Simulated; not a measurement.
# Convergence study of shifted k-point meshes for ZnS (R3m, 2 atoms in the cell)

```xyz
2
Lattice="0.0000 2.7185 2.7185 2.7185 0.0000 2.7185 2.7185 2.7185 0.0000" Properties=species:S:1:pos:R:3 pbc="T T T"
Zn     0.0289     0.0289     0.0289
S      1.3593     1.3593     1.3593
```

Method: PBE (plane waves, PAW).

Base settings: basis.ecutwfc = 420 eV; kpoints.mp_grid.grid = 8 8 8; hamiltonian.xc = pbe; hamiltonian.pseudopotentials = {kind: paw} (the program's default PAW files); scf.occupations.method = fermi_dirac; scf.occupations.width = 0.02 eV.

In this ladder: kpoints.mp_grid.shift = 0.5 0.5 0.5.

Shifted meshes do not hold Γ, so a gap read on them misses any band edge there.

Only quantities that move along the ladder and can be compared are tabulated.

The count of work is k-points × plane waves × bands × iterations; it is no time. 

The starting cell has typed, rounded lattice constants, without a prior relaxation at this level. Its lattice was rescaled by up to half a per cent. One atom was moved a little off its site on purpose. The program's pressure includes its estimate of the finite-basis (Pulay) stress.

```csv
kpoints.mp_grid.grid,free energy less the last step's (meV/atom),pressure (GPa),largest difference of a force vector from the last step's (eV/Å),gap on the mesh (eV),count of work / last
2 2 2,10.34,0.59,0.492,3.877,0.0020
3 3 3,-1.14,0.35,0.097,3.387,0.0052
4 4 4,-0.52,0.34,0.025,2.987,0.0087
5 5 5,-0.16,0.34,0.007,2.723,0.016
6 6 6,-0.04,0.34,0.002,2.548,0.024
7 7 7,-0.01,0.34,0.000,2.427,0.038
8 8 8,-0.01,0.34,0.000,2.342,0.052
9 9 9,0.00,0.34,0.000,2.280,0.074
10 10 10,0.00,0.34,0.000,2.233,0.095
11 11 11,0.00,0.34,0.000,2.197,0.13
12 12 12,0.00,0.34,0.000,2.169,0.16
14 14 14,0.00,0.34,0.000,2.128,0.24
15 15 15,0.00,0.34,0.000,2.113,0.30
17 17 17,0.00,0.34,0.000,2.090,0.42
18 18 18,0.00,0.34,0.000,2.082,0.49
20 20 20,0.00,0.34,0.000,2.068,0.67
23 23 23,0.00,0.34,0.000,2.053,1.0
```

Coarsest kpoints.mp_grid.grid that holds the free energy within 5 meV/atom of the last step, with all finer ones: 3 3 3, at 0.0052 of the last step's count of work; the step before is off by 10 meV/atom.

Coarsest kpoints.mp_grid.grid that holds the forces within 0.005 eV/Å of the last step, with all finer ones: 6 6 6, at 0.024 of the last step's count of work; the step before is off by 0.007 eV/Å.

Coarsest kpoints.mp_grid.grid that holds the pressure within 0.2 GPa of the last step, with all finer ones: 3 3 3, at 0.0052 of the last step's count of work; the step before is off by 0.25 GPa.

Keys are those of the program.
